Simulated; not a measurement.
**(Ge)8/(CuCl)10 zinc blende (110) superlattice on CuCl**

A (110) superlattice of 8 layers of Ge and 10 of CuCl (both in the zinc blende type), in-plane lattice that of CuCl; the cell holds Ge16Cu10Cl10.

Method: PBE (plane waves to 420 eV, PAW). Spin–orbit coupling is left out; PBE gaps are too small against experiment. Its k-point mesh 8×6×1, Fermi–Dirac width 0.01 eV.

The period comes out as 36.52 Å and the in-plane lattice vector is 3.835 Å. The strain of bulk Ge held on this lattice, in plane and along the normal comes out as -5.85 %, then +4.21 %, the PBE gap of the superlattice over the mesh and listed points off it is closed, bands overlapping by 0.4 eV, a closing that PBE's small gaps can cause and the band offsets is not given, since the middle of a layer isn't like its bulk (the averaged potential bends, or planes rumple or pair).

```xyz
36
Lattice="3.8354 0.0000 0.0000 0.0000 5.4238 0.0000 0.0000 0.0000 36.5229" Properties=species:S:1:pos:R:3 pbc="T T T"
Ge     0.0000    -0.0708     0.3149
Ge     1.9177     1.3262    -0.1738
Ge     1.9177     2.2930     2.1468
Ge     0.0000     3.7735     2.2199
Ge     0.0000    -0.3773     4.3397
Ge     1.9177     1.0768     4.2931
Ge     1.9177     2.3294     6.4194
Ge     0.0000     3.7771     6.4511
Ge     0.0000    -0.3825     8.5634
Ge     1.9177     1.0652     8.5317
Ge     1.9177     2.3346    10.6431
Ge     0.0000     3.7887    10.6897
Ge     0.0000    -0.4189    12.8360
Ge     1.9177     1.0616    12.7629
Ge     1.9177     2.6411    14.6679
Ge     0.0000     4.0381    15.1566
Cu     0.0000     0.0529    16.9543
Cl     1.9177     1.4994    17.1600
Cu     1.9177     2.9346    18.9660
Cl     0.0000     4.3049    19.0704
Cu     0.0000     0.2488    20.9719
Cl     1.9177     1.6099    20.9400
Cu     1.9177     2.9539    22.8555
Cl     0.0000     4.3167    22.8856
Cu     0.0000     0.2453    24.8083
Cl     1.9177     1.6047    24.7833
Cu     1.9177     2.9572    26.6974
Cl     0.0000     4.3166    26.7223
Cu     0.0000     0.2420    28.6501
Cl     1.9177     1.6048    28.6201
Cu     1.9177     2.9607    30.5337
Cl     0.0000     4.3218    30.5657
Cu     0.0000     0.2227    32.5396
Cl     1.9177     1.5930    32.4353
Cu     1.9177     2.7648    34.5514
Cl     0.0000     4.2113    34.3457
```
